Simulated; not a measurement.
Start of a relaxation of (ZnSe)3/(CuI)9 zinc blende (110) superlattice on ZnSe:

```xyz
24
Lattice="4.0540 0.0000 0.0000 0.0000 5.7322 0.0000 0.0000 0.0000 26.1608" Properties=species:S:1:pos:R:3 pbc="T T T"
Zn     0.0000     0.0000     0.0000
Se     2.0270     1.4330     0.0000
Zn     2.0270     2.8661     2.0270
Se     0.0000     4.2991     2.0270
Zn     0.0000     0.0000     4.0540
Se     2.0270     1.4330     4.0540
Cu     2.0270     2.8661     6.1830
I      0.0000     4.2991     6.1830
Cu     0.0000     0.0000     8.4141
I      2.0270     1.4330     8.4141
Cu     2.0270     2.8661    10.6452
I      0.0000     4.2991    10.6452
Cu     0.0000     0.0000    12.8763
I      2.0270     1.4330    12.8763
Cu     2.0270     2.8661    15.1074
I      0.0000     4.2991    15.1074
Cu     0.0000     0.0000    17.3385
I      2.0270     1.4330    17.3385
Cu     2.0270     2.8661    19.5696
I      0.0000     4.2991    19.5696
Cu     0.0000     0.0000    21.8007
I      2.0270     1.4330    21.8007
Cu     2.0270     2.8661    24.0318
I      0.0000     4.2991    24.0318
```

Method: PBE (plane waves to 420 eV, PAW). Spin–orbit coupling is left out. Its k-point mesh 6×4×1, Fermi–Dirac width 0.01 eV.

Held fixed: cell quantities a, b, angles; free forces relaxed under 0.02 eV/Å.

Q: What does it relax into, and how much energy is released?

A: The energy falls by 0.754 eV, and the end has space group Pmm2, which the start had and the run cannot lower.

```xyz
24
Lattice="4.0540 0.0000 0.0000 0.0000 5.7322 0.0000 0.0000 0.0000 26.5207" Properties=species:S:1:pos:R:3 pbc="T T T"
Zn     0.0000     0.0843     0.1560
Se     2.0270     1.4395    -0.0049
Zn     2.0270     2.8162     2.0549
Se     0.0000     4.2508     2.0549
Zn     0.0000     0.0843     3.9538
Se     2.0270     1.4395     4.1146
Cu     2.0270     2.6926     6.1193
I      0.0000     4.3394     6.2972
Cu     0.0000    -0.0596     8.5346
I      2.0270     1.5326     8.4986
Cu     2.0270     2.7924    10.7717
I      0.0000     4.3884    10.7891
Cu     0.0000    -0.0672    13.0524
I      2.0270     1.5261    13.0460
Cu     2.0270     2.7958    15.3152
I      0.0000     4.3898    15.3152
Cu     0.0000    -0.0672    17.5780
I      2.0270     1.5261    17.5844
Cu     2.0270     2.7924    19.8587
I      0.0000     4.3884    19.8413
Cu     0.0000    -0.0596    22.0958
I      2.0270     1.5326    22.1318
Cu     2.0270     2.6926    24.5111
I      0.0000     4.3394    24.3332
```
